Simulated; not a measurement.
Take CsSnI$_{3}$ in the cubic perovskite structure (space group Pm-3m, No. 221; a = 6.271 Å) as the base. Axes: x, y, z lie along the cube axes.

Method: DFT with PBE, PAW potentials and a 420 eV plane-wave cutoff, without spin-orbit coupling.

Perturbation: an isotropic linear strain of +2.40 %; the atoms relax in the strained cell.

Question: Predict the stress tensor and what it implies for the stiffness.

Answer: Stress of the strained cell less that of the base (GPa, compression positive):
```
  -0.96    0.00    0.00
   0.00   -0.96    0.00
   0.00    0.00   -0.96
```

Then B = −ΔP/(ΔV/V₀) with ΔV/V₀ = 0.0737 gives secant stiffness values (nonlinear terms included at this strain): B ≈ 13 GPa.

As a check, the harmonic strain energy −½ V₀ Δσ:ε is 11 meV/atom; the computed energy rise is 9.2 meV/atom.

Whether these cells are dynamically stable was not tested. Many cubic perovskites are stable only at high temperature; tilts and polar distortions were not tested.
